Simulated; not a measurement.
Base system: ScCuO₂ (space group P6_3/mmc, No. 194; a = 3.203 Å, c = 11.284 Å).

One thing is altered: the cell is scaled by 0.9830 in all directions; the atoms relax in the strained cell.

Levels (PAW): PBEsol (420 eV, no spin-orbit coupling); r2SCAN (500 eV, spin-orbit coupling left out); HSE06 (420 eV, without spin-orbit coupling).

At the geometry relaxed with PBEsol, these levels gave the following band gaps, in shuffled order: (a) 2.58 eV, (b) 3.64 eV, (c) 2.32 eV.

**Question.** Match each gap to its level.

**Answer.** (a) r2SCAN; (b) HSE06; (c) PBEsol.

Single points use the geometry relaxed with PBEsol. The hybrid gap comes from the SCF mesh plus the semilocal run's edge points and a few special points and is an upper bound. Stability against distortions was not tested. No Hubbard U is applied. The final runs are not spin-polarised.
